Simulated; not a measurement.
## LiI under a change: B on a Li site, symmetric start

The parent structure is a 16-atom supercell of LiI in the rock salt structure (space group Fm-3m, No. 225; a = 5.903 Å) at its relaxed geometry.

Perturbation: a neutral B on a Li site, symmetric start, atoms relaxed at fixed cell.

Calculations: PBEsol/PAW, without spin-orbit coupling. k-mesh 4×4×4 (Γ-centred); smearing 0.01 eV (Fermi–Dirac).

```json
{
  "pressure": "-0.5 GPa (base 0.0 GPa)",
  "energy_gained_by_relaxation": "0.03 eV",
  "largest_displacement_of_a_host_atom_from_its_site_in_the_perfect_cell": "0.05 Å",
  "mean_distance_from_the_defect_site_to_its_nearest_host_atoms": "290 pm (base 295 pm)"
}
```

Final structure:

```
Li7BI8
1.0
    0.00000     5.90327     5.90327
    5.90327     0.00000     5.90327
    5.90327     5.90327     0.00000
I B Li
8 1 7
Cartesian
  0.00000   0.00000   0.00000
  2.95164   2.95164   0.05355
  2.95164   0.05355   2.95164
  5.84972   2.95164   2.95164
  0.05355   2.95164   2.95164
  2.95164   5.84972   2.95164
  2.95164   2.95164   5.84972
  5.90327   5.90327   5.90327
  2.95164   2.95164   2.95164
  5.90327   5.90327   2.95164
  5.90327   2.95164   5.90327
  8.85491   5.90327   5.90327
  2.95164   5.90327   5.90327
  5.90327   8.85491   5.90327
  5.90327   5.90327   8.85491
  8.85491   8.85491   8.85491
```

The magnetic state is the one reached from the starting moments; the real material's order can differ, and small cells can't hold many antiferromagnetic ones. In so small a cell the defect repeats every few ångströms: this is an ordered compound, not a dilute defect. The defect started on the symmetric site and kept its symmetry, so it may sit on a saddle. Seeded moments were not kept for B on a Li site. The defect cell is spin-polarised and ends with 0.0 μB.
